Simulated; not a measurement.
A geometry from early in the relaxation of a constructed model of the (100) surface of fcc Ni, ferromagnetic, a pseudomorphic layer of Ru in the host's stacking (bottom of the slab: a bare face, its two planes held).

```xyz
7
Lattice="2.4886 0.0000 0.0000 0.0000 2.4886 0.0000 0.0000 0.0000 27.5000" Properties=species:S:1:pos:R:3 pbc="T T T"
Ni     1.2443     1.2443     8.2490
Ni     0.0000     0.0000    10.0087
Ni     1.2443     1.2443    11.7803
Ni     0.0000     0.0000    13.5518
Ni     1.2443     1.2443    15.3256
Ni     0.0000     0.0000    17.0997
Ru     1.2443     1.2443    19.0562
```

Slab: 7 atoms, 11.0 Å thick at the start; k 15x15x1, smearing 0.1 eV, dipole-corrected; one frame; symmetry of the start imposed; spin-polarised, no spin-orbit, no U.

Q: Which of the free atoms feel forces over three tenths of the largest in PBE, and what are they? Held atoms (counted from 1): 1, 2.

A: 

```json
[
 {"atom": "Ni6", "Fx (eV/Å)": "0.00", "Fy": "0.00", "Fz": "0.38"},
 {"atom": "Ru7", "Fx (eV/Å)": "0.00", "Fy": "0.00", "Fz": "-0.35"},
 {"atom": "Ni5", "Fx (eV/Å)": "0.00", "Fy": "0.00", "Fz": "-0.11"}
]
```
